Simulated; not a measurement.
The reference is Ba in the bcc (W type) structure (space group Im-3m, No. 229; a = 5.024 Å; relaxed with 0.1 eV smearing). Axes: x, y, z lie along the cube axes.

The values are results of PBE (PAW; 420 eV plane waves; no spin-orbit coupling), not measurements.

Strains are applied to the cell and any free atomic positions relax; under biaxial strain the out-of-plane vector relaxes too.

One change was made to it. Results:

```json
[
 {"quantity": "energy relative to the base (free energy F)", "base": "0 meV/atom", "after": "+23 meV/atom"},
 {"quantity": "volume per atom", "base": "63.41 Å³", "after": "58.16 Å³"}
]
```

### Question
Name the change that was made.
A) tensor shear ε_yz = +0.65 %
B) biaxial strain −4.84 %, plane normal [111], relaxed out of plane
C) biaxial strain −1.59 %, plane normal [001], relaxed out of plane
D) biaxial strain −1.31 %, plane normal [001], relaxed out of plane

### Answer
B, biaxial strain −4.84 %, plane normal [111], relaxed out of plane. For comparison, the energy relative to the base in the other runs: tensor shear ε_yz = +0.65 % gives +0.3 meV/atom; biaxial strain −1.31 %, plane normal [001], relaxed out of plane gives +0.6 meV/atom; biaxial strain −1.59 %, plane normal [001], relaxed out of plane gives +0.9 meV/atom.

No phonon test of stability was made.
